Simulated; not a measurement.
## Pulling apart fcc Pt on a (210) plane

A periodic column of 14 atoms of fcc Pt on a (210) plane, 12.4 Å high with a cross-section of 17.62 Å², is opened rigidly by δ between two planes (Pt and Pt) that lie 0.89 Å apart in the crystal; no atom relaxes. E is the energy per area over the closed crystal. It reaches 4.14 J/m² at δ = 3.5 Å and 4.188 J/m² at 7 Å, which is taken as W, the work of separation into unrelaxed faces. Rose's binding relation, made for metals, has E = W·[1 - (1 + t)·exp(-t)] with t = δ/λ, so each row gives a t, and t should be a line through zero in δ. At large t a small error in W moves t much: 1 % in W is about 0.05 at t = 3. Calculation: PBE (plane waves to 420 eV, PAW). All rows share a 12×10×4 k mesh and Fermi-Dirac smearing of 0.1 eV (energies taken to zero smearing), without spin polarisation or spin-orbit coupling.

| δ (Å) | t | E (J/m²) |
|---|---|---|
| 0.30 | 0.51 | 0.392 |
| 0.45 | 0.76 | 0.744 |
| 0.60 | 1.01 | 1.123 |
| 0.80 | 1.34 | 1.624 |
| 1.00 | 1.68 | 2.090 |
| 1.70 | ? | ? |

**Question.** Fit t against δ with a straight line, and predict the withheld value at δ = 1.70.

**Answer.** With u = δ - 0.63, the rows have u = -0.33000, -0.18000, -0.03000, 0.17000, 0.37000. Means: u 0, t 1.060. About the means, the sum of products is 0.51400 and the sum of squares of u is 0.30800; the slope is their ratio. Least squares gives t = 1.060 + 1.669·u. Residuals (row less fit): 0.001, 0.000, 0.000, -0.004, 0.002; standard error 0.003 (degrees of freedom: 3). The slope gives λ = 0.60 Å, and the line's value at δ = 0 is 0.01, where the relation has zero. The relation's largest opening stress is W/(e·λ) = 4.188/(2.718 × 0.60) × 10 = 26 GPa; the steepest step between computed openings has 25 GPa. At the withheld row, u = 1.07000, so t = 1.060 + 1.669 × 1.07000 = 2.846. The calculation gives 2.91, 0.064 above the prediction (2.7 % of the range of t in the table). The row lies outside the fitted rows, so this is an extrapolation.

 Openings of 0.15, 1.3, 2.2 and 2.8 Å were run too and aren't shown. Only series are tabulated where E rises all the way to W of 0.6 J/m² or more and the shown t lie near a line through zero, so the table doesn't show how often the relation holds.

In energy, the predicted t means E = 4.188 × [1 - (1 + 2.85)·exp(-2.85)] = 3.26 J/m², against 3.29 J/m² from the run.

Each row is one calculation, so residuals can be the form's limits or numerical noise.
